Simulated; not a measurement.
Results of r²SCAN-D4 (plane waves, PAW) for AlB2-type CrB2.

Run with plane-wave cutoff 500 eV, 18×18×14 k mesh (along the axes of the cell as run), Fermi–Dirac smearing 0.05 eV, spin-polarised start, scalar-relativistic PAW data made under PBE.

Cell (relaxed at this level):

```yaml
crystal:
  lattice:
    - [2.97163, 0.00000, 0.00000]
    - [-1.48581, 2.57351, 0.00000]
    - [0.00000, 0.00000, 3.03607]
  atoms:
    - { symbol: Cr, position: [0.00000, 0.00000, 0.00000] }
    - { symbol: B, position: [0.66667, 0.33333, 0.50000] }
    - { symbol: B, position: [0.33333, 0.66667, 0.50000] }
```

### Question
What does this level give for the magnetic moment (largest site, within a sphere)?

### Answer

magnetic moment (largest site, within a sphere): 1.95 μB

The run finds no gap.

Note: the order is ferromagnetic, the only one that a cell with one Cr atom allows; no other was tried. Real CrB2 is an antiferromagnet with a spiral order and much smaller moments.

Moments are spin moments.

The result took very roughly 80 core-seconds.

The program is a quantum-chemistry and plane-wave code.
